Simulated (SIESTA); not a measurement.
Band structure of La2O3 (P1, 5 atoms in the cell).

```xyz
5
Lattice="3.9308 0.0000 0.0000 -1.9654 3.4042 0.0000 0.0000 0.0000 6.1120" Properties=species:S:1:pos:R:3 pbc="T T T"
La     1.9581     1.1423     4.6275
La    -0.0145     2.2339     1.5063
O      1.9848     1.1438     2.1481
O     -0.0009     2.2915     3.9520
O      0.0033    -0.0031    -0.0100
```

Level of theory: SIESTA with GGA PBE, numerical atomic orbitals DZP, PseudoDojo PBE standard norm-conserving potentials (rewritten from UPF to PSML).

Settings: XC.functional = GGA; XC.authors = PBE; potentials = PseudoDojo PBE standard; PAO.BasisSize = DZP; PAO.EnergyShift = 0.01 Ry; MeshCutoff = 350 Ry; kgrid.MonkhorstPack = 6 6 4; OccupationFunction = FD; ElectronicTemperature = 232.09 K; MaxSCFIterations = 150; SCF.Mixer.Method = Broyden; SCF.Mixer.Weight = 0.25; SCF.Mixer.History = 6; SCF.DM.Tolerance = 1.0E-05.

The starting cell comes from a database of computed structures (which also holds hypothetical and non-ambient phases and stackings), without a prior relaxation at this level. Its atoms were displaced at random from the sites of space group no. 164. Values carry the incompleteness of an atom-centred basis.

Question: Predict the gap along the standard path and the places of the band edges.

Answer: The gap along the path is 3.69 eV, from Γ to K; the smallest direct gap on it is 3.90 eV.

Levels in eV from the top of the valence band on the path, bands 17 to 21:
```csv
point,17,18,19,20,21
Γ,-1.70,-0.37,-0.31,0.00,4.39
M,-0.75,-0.66,-0.48,-0.29,3.92
K,-0.98,-0.92,-0.86,-0.20,3.69
A,-1.05,-0.70,-0.23,-0.20,4.97
L,-1.01,-0.77,-0.39,-0.08,4.96
H,-0.76,-0.36,-0.34,-0.33,4.50
```

Higher empty bands are left out: an atom-centred basis made for the valence describes them poorly.
